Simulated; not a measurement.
## CdGa2Te4: tensor shear ε_xz = +0.80 %

The parent structure is CdGa$_{2}$Te$_{4}$ (space group I-4, No. 82; a = 6.105 Å, c = 11.788 Å). Axes: x, y, z lie along a, b, c of the conventional cell.

One thing is altered: tensor shear ε_xz = +0.80 % (engineering shear γ = 0.0160); the atoms relax in the strained cell.

Level of theory: PBEsol/PAW, no spin-orbit coupling. k-mesh 8×8×8 (Γ-centred); smearing 0.05 eV (Fermi–Dirac).

| quantity | base | changed | shift |
|---|---|---|---|
| volume per atom | 31.38 Å³ | 31.38 Å³ | 0.00 Å³ |
| shortest interatomic distance | 2.631 Å | 2.626 Å | -0.0043 Å |
| energy relative to the base (free energy F) | 0 meV/atom | +0.6 meV/atom | +0.6 meV/atom |
| pressure (mean of the normal stresses, compression positive) | 0.0 kbar | 0.0 kbar | 0.0 kbar |
| band gap | 1.13 eV | 1.11 eV | -0.02 eV |
| gap character | direct at Γ | direct at Γ | – |
| valence-band top at Γ (three highest levels, from the VBM) | 0.00, 0.00, -0.24 eV | 0.00, -0.02, -0.26 eV | – |
| valley order (the lowest conduction-band minima on the path, energy above the VBM, named in the base's zone) | Γ 1.13 eV; M (1/2, 1/2, 1/2) 1.14 eV; X (0, 0, 1/2) 1.25 eV | Γ 1.11 eV; M (1/2, 1/2, 1/2) 1.12 eV; X (0, 0, 1/2) 1.21 eV; X (1/2, 1/2, 0) 1.22 eV | – |
| stress (xx, yy, zz, yz, xz, xy; compression positive) | – | (0.00, -0.01, 0.01, 0.00, -0.41, 0.00) GPa | – |

Final structure:

```
CdGa2Te4
1.0
   -3.00528     3.05243     5.86955
    3.09958    -3.05243     5.91839
    3.00528     3.05243    -5.86955
Cd Ga Te
1 2 4
Cartesian
 -0.00838   0.01694  -0.00012
  0.02215   3.05522   2.94713
  0.05426   0.00655   5.89399
  1.71573   1.49818   1.65414
  1.49721   4.39389  -1.62237
  1.40426   1.53823   7.55992
  1.58465  -1.35174   4.24504
```

With Te present, leaving out spin-orbit coupling can change the band edges. No phonon test of stability was made. k-point labels follow each cell's own Brillouin zone.
